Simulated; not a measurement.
An input for Sc-slab alone, frozen as in the stack:

Input:
```yaml
crystal:
  lattice:
    - [3.153981829, 0.0, 0.0]
    - [-1.576990914, 2.731428387, 0.0]
    - [0.0, 0.0, 31.67]
  atoms:
    - { symbol: Sc, position: [0.0, 0.0, 0.463590011] }
    - { symbol: Sc, position: [0.666666667, 0.333333333, 0.543571413] }
    - { symbol: Sc, position: [0.0, 0.0, 0.626296047] }
    - { symbol: Sc, position: [0.666666667, 0.333333333, 0.707871] }
  symmetry: { detect: true }
basis:
  ecutwfc: 420
  ecutrho_ratio: 4
  xc_grid: 2
kpoints:
  mp_grid: { grid: [15, 15, 1] }
hamiltonian:
  xc: pbe
  dispersion: d3bj
  pseudopotentials: { kind: paw }
scf:
  n_extra_bands: 15
  occupations: { method: fermi_dirac, width: 0.05 }
output:
  forces: true
  eigenvalues: true
efield:
  axis: 3
  dipole_correction: true
```

Level of theory: PBE+D3(BJ) (plane waves to 420 eV, PAW). No spin–orbit coupling. Its k-point mesh 15×15×1, Fermi–Dirac width 0.05 eV. A dipole correction is on.

Problem. What does the end of the output print (band table and long remarks left out, numbers rounded to eight decimals)?

Solution. 
```
SCF converged after 9 iterations
Free energy (F): -8542.963520 eV
Harris-Foulkes:  -8542.963520 eV  (|F-HF|=1.41e-8)
Internal energy: -8542.875215 eV  (E = F + TS)
E sigma→0 (E₀):  -8542.919367 eV
Entropy (-TS):   -0.088305 eV (-22.076 meV/atom)
Fermi energy:    1.052525 eV
Dipole field:    D = -0.001193 V/Å  (p = -0.001798 e·Å, saw-weighted, corrected)
Work function:   Φ+ = 3.7230 eV   Φ− = 3.6852 eV
Levels:          The Fermi level and band energies are counted from a zero that moves with the ramp; work functions are not
--- Per-component energies (eV) ---
  E_band       = -1032.738299
  E_kinetic    = 1045.735616
  E_local      = -52981.532582  (includes V_loc(G=0)·N_el)
  E_nonlocal   = 336.316912
  E_hartree    = 25774.326073
  E_xc         = -416.661078
  E_vxc        = -515.744462  (∫ρ·V_xc dr)
  E_paw        = -3823.242255  (= ΣΔE_a)
  E_vpaw       = -466.158224  (= ΣTr[D̂ρ^β])
  E_aug_tail   = 0.000038  (compensation charges beyond the density's cutoff)
  E_efield     = 0.000001  (sawtooth field / dipole correction)
  E_vefield    = -0.000660  (∫n·V_field dr)
  E_ewald      = 21523.495303
  E_disp       = -1.313244  (pairwise vdW)
  E_smearing   = -0.088305  (= −TS)
  E_closure    = 0.000000  (closes the sum)
  Σ components = -8542.963520   (vs F -8542.963520, Δ=0.00e0)
--- Forces (eV/Å), atoms counted from 1 ---
  atom   1  Sc     0.00000000     0.00000000    -0.09564703
  atom   2  Sc    0.00000000    0.00000000     0.06999331
  atom   3  Sc     0.00000000     0.00000000     0.03339616
  atom   4  Sc    0.00000000    0.00000000    -0.00776587
  max |Σ_I F_I| component: 2.34e-5 eV/Å
```

Cost: very roughly 15 core-seconds.
